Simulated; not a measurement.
## Mg2Si: response to strain

Base system: Mg2Si (space group Fm-3m, No. 225).

```yaml
crystal:
  lattice:
    - [0.00000, 3.16305, 3.16305]
    - [3.16305, 0.00000, 3.16305]
    - [3.16305, 3.16305, 0.00000]
  atoms:
    - { symbol: Si, position: [0.00000, 0.00000, 0.00000] }
    - { symbol: Mg, position: [0.25000, 0.25000, 0.25000] }
    - { symbol: Mg, position: [0.75000, 0.75000, 0.75000] }
```

Cartesian axes are those of the cell as printed.

Strains are applied to the cell and any free atomic positions relax; under biaxial strain the out-of-plane vector relaxes too; under stress the whole cell relaxes.

Computed with PBEsol/PAW, no spin-orbit coupling.

Notes on the quantities. pressure: mean of the normal stresses, compression positive; energy relative to the base: free energy F.

| variant | band gap | volume per atom | pressure | energy relative to the base | space group |
|---|---|---|---|---|---|
| base | 0.12 eV | 21.10 Å³ | 0.0 GPa | 0 meV/atom | Fm-3m (No. 225) |
| biaxial strain +4.14 %, plane normal [111], relaxed out of plane | zero | 22.48 Å³ | -3.0 GPa | +27 meV/atom | R-3m (No. 166) |
| isotropic strain −3.79 % | zero | 18.79 Å³ | 8.2 GPa | ___ | Fm-3m (No. 225) |
| isotropic strain −0.34 % | 0.10 eV | 20.88 Å³ | 5.8 kbar | ___ | Fm-3m (No. 225) |
| tensor shear ε_xy = −0.46 % | 0.08 eV | 21.10 Å³ | 0.0 kbar | +0.3 meV/atom | Immm (No. 71) |
| uniaxial stress, 5 GPa tension along x | zero | 21.79 Å³ | – | +16 meV/atom | I4/mmm (No. 139) |

Q: Some entries are withheld; estimate them.

A: 
- isotropic strain −3.79 %, energy relative to the base: +53 meV/atom
- isotropic strain −0.34 %, energy relative to the base: +0.4 meV/atom

Beyond what the load breaks, stability against distortions was not tested. The final runs are not spin-polarised. The zero or small gap of Mg2Si can change with the level of theory.
